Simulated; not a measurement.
Surface: alpha-Al2O3(0001), fully hydroxylated, (sqrt3 x sqrt3)R30 cell, 3 oxygen layers, lowest OH layer fixed; cell 8.3 x 8.3 Å at 120°; about 4 Å thick over the host's atoms, 18 atoms held. All values below come from PBE-D3(BJ) (plane waves to 420 eV, PAW). k mesh 1 x 1 x 1. The slab states were run without spin polarisation. No spin-orbit coupling. No Hubbard U. A thicker slab, a larger cell or a denser mesh can move such energies by a tenth of an eV or more. All energies are electronic energies at 0 K, without vibrations. Each state was relaxed from one prepared geometry.

One SiH4 a cell is brought to the surface left by an earlier step (the surface fragment of WF6 exchanges a second ligand with a neighbouring O-H group), after HF has left. Relaxed result near the molecule:

```
atom     x (Å)  y (Å)   z (Å)
------  ------  -----  ------
O(0)     0.939  1.105   6.255
O(1)    -2.130  2.973   6.391
O(3)    -3.881  3.226   8.439
O(4)     0.806  4.149   6.072
O(5)    -1.533  0.121   6.165
O(6)    -1.720  5.448   6.027
O(7)    -4.050  1.224   6.169
O(8)     0.714  6.896   6.184
Al(9)   -2.467  1.434   5.350
H(48)    0.570  1.668   6.978
H(52)    0.688  3.767   6.960
H(53)   -1.481  0.142   7.135
H(54)   -1.715  5.265   6.992
H(56)    0.559  7.069   7.130
W(a0)   -2.194  2.928   8.367
F(a2)   -0.153  2.622   8.100
F(a3)   -2.248  1.043   8.495
F(a4)   -1.657  4.774   8.461
F(a5)   -1.811  2.923  10.198
Si(e0)   0.332  7.568  10.004
H(e1)   -0.873  7.665  10.873
H(e2)   -0.169  7.254   8.620
H(e3)    1.065  8.860   9.950
H(e4)    1.213  6.448  10.431
```

### Question
What is the adsorption energy against the free SiH4 and the slab before, and how much of it is dispersion?

### Answer
-0.37 eV (negative: bound); the D3 term gives -0.28 eV of it. Its closest contacts to the rest of the cell: H(e2)...H(56) 1.67 Å, H(e2)...H(53) 2.30 Å, H(e2)...O(8) 2.62 Å.
